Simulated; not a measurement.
Consider this model of amorphous Si24O48La.

```xyz
73
Lattice="10.3525 0.0000 0.0000 0.0000 10.3525 0.0000 0.0000 0.0000 10.3525" Properties=species:S:1:pos:R:3 pbc="T T T"
Si     7.1470     6.5957    10.2009
Si     9.4756     6.9926     3.7447
Si     3.1598     0.9574     6.1531
Si     8.4286     1.7801     6.3899
Si     4.5657     3.4154     6.8712
Si     0.3219     0.0510     7.1230
Si     0.4163     9.1019     1.8786
Si     5.7182     9.4201    10.2736
Si     1.7681     5.8235     5.0845
Si     2.2033     5.0042     0.0710
Si     1.0955     7.6638     7.6819
Si     9.8141     1.6942     1.6433
Si     6.9699     5.3791     2.6664
Si    10.3156     6.7808    10.3190
Si     4.9128     5.5767     4.9522
Si     5.4020     6.0529     7.8121
Si     5.9659    10.0977     2.9004
Si     2.1872     2.3659     1.3214
Si     3.0440     0.1112     3.0957
Si     7.3523     2.3753     3.5218
Si     7.2967     8.5187     5.2441
Si     0.3452     1.8716     9.3947
Si     3.5045     7.6860     9.4976
Si     5.8213     0.8227     7.5615
O      4.5965     7.3351     8.3516
O      9.7358     0.8040     6.0253
O      0.1470     8.7893     7.0154
O      3.1697     6.3484     0.0200
O     10.0520     0.1077     1.4050
O      5.8241     5.9813     3.6714
O      8.6198     7.4879     5.0510
O      6.5275     5.8210     1.1491
O      0.7520     5.5517     0.6744
O      3.2386     1.3646     2.0522
O      2.8189     0.7340     4.5847
O      1.9038     0.3454     6.9589
O      3.3513     6.0156     4.6544
O      1.8235     9.4661     2.6360
O      0.8139     2.4075     2.2356
O      2.7905     3.8744     1.1215
O      9.5380     2.3063     0.1368
O      8.4991     5.8862     3.0073
O      8.7397     6.5465     0.0993
O      2.2470     8.2793     8.6373
O      4.4261     9.6094     3.1555
O      0.5755     8.1789     0.5302
O      4.1704     8.8610     0.0611
O      3.2160     2.5348     6.6086
O      5.6126     2.4461     7.6539
O      8.8954     2.8991     7.4383
O      0.6432     6.4680     4.0733
O      5.6526     6.3535     6.2178
O      6.7260     8.1545    10.0922
O      5.0053     3.9853     5.3805
O      1.7665     1.6841    10.2257
O      6.1884    10.1702     1.2815
O      6.1611     1.2645     3.4816
O      4.5825     0.2607     6.6155
O      6.9757     9.0551     3.6586
O      4.4531     4.7183     7.8491
O     10.2748     0.4724     8.6539
O      5.8167     0.0923     9.0124
O      1.9056     4.3623     8.9897
O      0.1661     6.7055     8.6607
O      1.6290     6.6579     6.5352
O      6.7284     5.8713     8.7736
O      8.5861     1.8416     2.6342
O      1.3173     4.3384     5.4516
O      9.7278     8.2980     2.8167
O      7.8827     2.5452     5.0455
O      7.2990     0.6864     6.8946
O      6.8769     3.7698     2.8481
La     0.2926     4.3459     7.4331
```

Level of theory: PBE, scalar-relativistic without spin-orbit coupling (plane waves to 420 eV, PAW). The usual formal charges leave 3 electrons over, so the level spacing at the Fermi energy parts defect or band states and needn't be the band gap. In the spin-polarised cell the level spacing at the Fermi energy can part levels of unlike spin.

The cell was made by melting and quenching with the CHGNet potential and then relaxed with DFT. O atoms were pushed apart under 1.9 Å during the dynamics, to hinder bonds among them. The hot cell started wider than the set density and was brought back towards it in steps. It is the lowest in DFT energy of 2 quenches. It is a model cell: composition and starting density were chosen by hand, and all elements were melted together. No dispersion term was used. Its density started from a set value of 2.37 and ended at 2.37 g/cm³. The quench (nominally 400 K/ps over its main leg) was far faster than any real one, so the model tends to hold more defects than a real film. Values belong to this one cell and scatter from quench to quench. The volume was held where the preparation left it, at a PBE pressure of 1.0 GPa. Stress components on the final sampling reach 2.2 GPa. Cycles of charging lowered its energy after that relaxation.

Cut-offs for bonds: Si-Si 2.60 Å, Si-O 1.90 Å, Si-La 3.20 Å, O-O 1.58 Å, O-La 3.00 Å, La-La 3.96 Å. Two cations that share two anions don't count as bonded, nor two that share one unless they lie closer than Si-Si 2.38 Å, Si-La 3.11 Å, La-La 3.85 Å.

Q: Give the coordination numbers, mean bond lengths and angles.

A: 
* **Mean coordination of Si by anions**: 3.88 (1 with 2, 1 with 3, 22 with 4); 1 close contacts or bonds to cations besides
* **Mean coordination of O**: 2.04 (46 with 2, 2 with 3)
* **Mean coordination of La by anions**: 5.00 (1 with 5); 1 close contacts or bonds to cations besides
* **Mean Si-O bond**: 1.636 Å (spread 0.020 Å, 93 counted)
* **Mean O-La bond**: 2.445 Å (spread 0.246 Å, 5 counted)
* **Bond angle at Si**: mean 109.4°, spread 3.9°
* **Bond angle at O**: mean 134.8°, spread 16.6°
* **Bond angle at La**: mean 100.8°, spread 31.1°

Q: Which atoms depart from the most common coordination of their element?

A: Si21 has 2 (O31 1.69 Å, O59 1.70 Å); Si22 has 3 by anions (O41, O55, O61), with La73 as a cation neighbour besides; O64 has 3 (Si11 1.66 Å, Si14 1.67 Å, La73 2.66 Å); O65 has 3 (Si11 1.62 Å, Si9 1.68 Å, La73 2.82 Å).

Q: List the pairs of like atoms that count as bonded by the rules above.

A: There are none by these rules.
